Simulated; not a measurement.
Consider this model of liquid or glassy (it is in mid-quench) Si26O36C8. The frame is taken from the quench, at a set temperature of 1485 K (mean kinetic temperature of the ramp that ends there 1654 K), run with the CHGNet potential and a short-range wall. O atoms were pushed apart under 1.9 Å during the dynamics, to hinder bonds among them. The volume is set by the preparation, not predicted. It is a model cell: composition and starting density were chosen by hand, and all elements were melted together. Levels lie close to the Fermi energy in this frame, and no moments were tried. The stretch lasted under a few ps.

```
CELL_PARAMETERS angstrom
     10.19413     0.00000     0.00000
      0.00000    10.19413     0.00000
      0.00000     0.00000    10.19413
ATOMIC_POSITIONS crystal
  Si 0.50584 0.02427 0.36980
  Si 0.22890 0.56684 0.08783
  Si 0.74976 0.85787 0.70371
  Si 0.75153 0.93416 0.20166
  Si 0.12396 0.45109 0.64698
  Si 0.25594 0.29891 0.09383
  Si 0.91235 0.05342 0.59864
  Si 0.69816 0.63791 0.16608
  Si 0.22672 0.71989 0.69564
  Si 0.76165 0.29488 0.09612
  Si 0.20457 0.15596 0.61171
  Si 0.09801 0.66519 0.44528
  Si 0.52682 0.81294 0.60801
  Si 0.67058 0.27774 0.34295
  Si 0.65910 0.52106 0.88605
  Si 0.05633 0.34801 0.08438
  Si 0.94806 0.13146 0.90293
  Si 0.65589 0.58186 0.40556
  Si 0.81470 0.55873 0.66721
  Si 0.19438 0.89015 0.95445
  Si 0.69774 0.33151 0.74602
  Si 0.96603 0.52408 0.28022
  Si 0.61719 0.96193 0.94111
  Si 0.28060 0.14696 0.31354
  Si 0.40681 0.16542 0.83831
  Si 0.06418 0.94832 0.19974
  O  0.18395 0.56241 0.74343
  O  0.46108 0.93260 0.51980
  O  0.13498 0.10243 0.27156
  O  0.42316 0.72721 0.68148
  O  0.61716 0.55013 0.03778
  O  0.16847 0.30485 0.64579
  O  0.07629 0.04037 0.59271
  O  0.74071 0.78270 0.13405
  O  0.36433 0.25708 0.97037
  O  0.59817 0.14900 0.41731
  O  0.65429 0.41940 0.42725
  O  0.63906 0.93549 0.30902
  O  0.89456 0.13769 0.75002
  O  0.48615 0.36300 0.66094
  O  0.83995 0.71081 0.71559
  O  0.81175 0.55869 0.23583
  O  0.91174 0.96379 0.25333
  O  0.70010 0.88117 0.84372
  O  0.33489 0.25199 0.22316
  O  0.18627 0.78700 0.83243
  O  0.52400 0.06008 0.83912
  O  0.28784 0.12977 0.74118
  O  0.57114 0.64761 0.27248
  O  0.68079 0.35383 0.92017
  O  0.14271 0.77835 0.57217
  O  0.00817 0.29739 0.92788
  O  0.06498 0.51662 0.12821
  O  0.95475 0.46876 0.64350
  O  0.15700 0.50160 0.49113
  O  0.87373 0.13393 0.48168
  O  0.64443 0.29911 0.19827
  O  0.84286 0.90285 0.57589
  O  0.39826 0.04279 0.27141
  O  0.20692 0.69996 0.32688
  O  0.07615 0.00236 0.91353
  O  0.28760 0.19668 0.45878
  C  0.51884 0.28616 0.75099
  C  0.92796 0.31011 0.31278
  C  0.92122 0.28087 0.17133
  C  0.72838 0.03245 0.06115
  C  0.20038 0.84676 0.11540
  C  0.83630 0.20546 0.36968
  C  0.22159 0.72564 0.18427
  C  0.80317 0.15452 0.00621
```

Level of theory: PBE, scalar-relativistic without spin-orbit coupling (plane waves to 420 eV, PAW). Sampling: the zone centre alone; Fermi-Dirac width 0.1 eV; no spin polarisation. One k-point is coarse where levels lie close to the Fermi energy, as here: forces can move by some tenths of an eV/Å on a denser mesh.

### Question
What static pressure (without the ions' kinetic part) does the frame have on this sampling and cutoff?

### Answer
0.45 GPa

### Question
Which atoms bear the largest forces, and how large is the r.m.s. force component?

### Answer
Si1 (9.70 eV/Å along [0.78, -0.33, 0.53]), Si14 (7.27 eV/Å along [0.16, -0.29, 0.95]), Si3 (6.87 eV/Å along [0.15, -0.70, -0.69]), O56 (5.95 eV/Å along [-0.36, 0.67, -0.65]), Si6 (5.84 eV/Å along [0.95, 0.16, -0.29]), C70 (5.80 eV/Å along [-0.20, -0.97, 0.16]), Si8 (5.73 eV/Å along [-0.90, 0.02, -0.44]), O45 (5.24 eV/Å along [0.17, 0.85, -0.50]). The r.m.s. component is 2.04 eV/Å.
